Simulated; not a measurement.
## Carrier properties of monolayer As

Consider the following.

```
As
1.0
    4.76996     0.00000     0.00000
    0.00000     3.67829     0.00000
    0.00000     0.00000    18.28068
As
4
Direct
  0.57188   0.00000   0.56549
  0.92812   0.50000   0.56549
  0.42812   0.00000   0.43451
  0.07188   0.50000   0.43451
```

Method: HSE06, rigid bands (plane waves, PAW, scalar-relativistic). Cell: cell and atoms relaxed with PBE.

- band gap: 1.39 eV
- electron conductivity mass (300 K, dilute): 0.28 (x), 1.12 (y) mₑ
- effective density of states N_c (300 K): 5.9e12 cm⁻²
- Seebeck coefficient, n-type 1.8e12 cm⁻², 300 K: -278 μV/K

Rigid bands; masses and Seebeck coefficients take one relaxation time τ for all states and one kind of carrier; polarons and phonon drag are left out. Spin-orbit coupling is left out. Geometry: cell and atoms relaxed with PBE.
